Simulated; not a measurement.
The parent structure is Ti₂GeC (space group P6_3/mmc, No. 194; a = 3.0533 Å, c = 12.8873 Å; a cell from a computed database, its experimental status unchecked). Axes: x lies along a and z along c of the hexagonal cell.

Level of theory: PBEsol, no SOC.

Base values:

The pressure is 0.0 GPa and the shortest interatomic distance is 2.104 Å.

Modification: a pure shear with ε_xz = ε_zx = -0.0393, atoms relaxed at fixed cell.

Task: How does this affect the pressure?

Result: The pressure (mean of the normal stresses, compression positive) goes from zero to 1.4 GPa.

Task: Estimate the effect on the largest internal atomic displacement.

Result: The largest internal atomic displacement comes out as 0.053 Å.

Task: How does this affect the shortest interatomic distance?

Result: The shortest interatomic distance decreases by 0.030 Å to 2.074 Å.

The cells carry an imposed strain or load. No phonon test of stability was made. The final runs are not spin-polarised.
